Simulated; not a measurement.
The starting structures come from a database of crystals and need not be the phases stable at ambient conditions.

The first run of each system starts from parallel moments on all its atoms from V to Ni; any other order comes from its own run or couplings.

Data:

```xyz
2
Lattice="3.0011 0.0000 0.0000 0.0000 3.0011 0.0000 0.0000 0.0000 3.3435" Properties=species:S:1:pos:R:3 pbc="T T T"
Mn     0.0000     0.0000     0.0000
Pd     1.5005     1.5005     1.6717
```

Space group of this cell: P4/mmm. The cell is taken as given; by PBEsol its mean pressure is -6.2 GPa.

Signs of the converged moments (0: under 0.4 μB), in the order of the atoms: + 0.

The collinear ferromagnetic order is imposed and was not compared with others. The moments are laid along axes of the conventional cell, in Cartesian components: c = (0.00, 0.00, 1.00); a = (1.00, 0.00, 0.00); a+b = (0.71, 0.71, 0.00). Mesh 16×16×16, Fermi-Dirac width 0.05 eV; energies are free energies at that width, and shape anisotropy is left out.

Task: Compute, with PBEsol with self-consistent spin-orbit coupling, the easy direction and the energies of the other directions.

Result: Lowest: in the plane, a and a+b alike within 0.02 meV. E(a) − E(c) = -0.11 meV a cell (-0.56 MJ/m³); E(a+b) − E(c) = -0.11 meV a cell (-0.56 MJ/m³).
